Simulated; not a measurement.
Consider BN in the h-BN type structure (space group P6_3/mmc, No. 194; a = 2.506 Å, c = 6.616 Å; layered, stacked along the Cartesian z axis). Axes: x lies along a and z along c of the hexagonal cell.

Level of theory: DFT with PBE-D3(BJ), PAW potentials and a 420 eV plane-wave cutoff, no SOC, earlier PAW set.

Strains are applied to the cell and any free atomic positions relax; under stress the whole cell relaxes.

One change was made to it. Results:

| quantity | base | after |
|---|---|---|
| energy relative to the base (free energy F) | 0 meV/atom | +2.7 meV/atom |
| smallest direct gap | 4.64 eV | 4.55 eV |

What was done to the base?
A. uniaxial strain ε_xx = −0.88 %
B. uniaxial strain ε_yy = −0.84 %
C. strain tensor (xx, yy, zz, yz, xz, xy) = (+0.44, +0.73, −2.27, −0.31, +0.60, −0.15) %
D. uniaxial stress, 8 GPa compression along x

C, strain tensor (xx, yy, zz, yz, xz, xy) = (+0.44, +0.73, −2.27, −0.31, +0.60, −0.15) %. For comparison, the smallest direct gap in the other runs: uniaxial strain ε_yy = −0.84 % gives 4.67 eV; uniaxial strain ε_xx = −0.88 % gives 4.67 eV; uniaxial stress, 8 GPa compression along x gives 4.66 eV.

Beyond what the load breaks, stability against distortions was not tested.
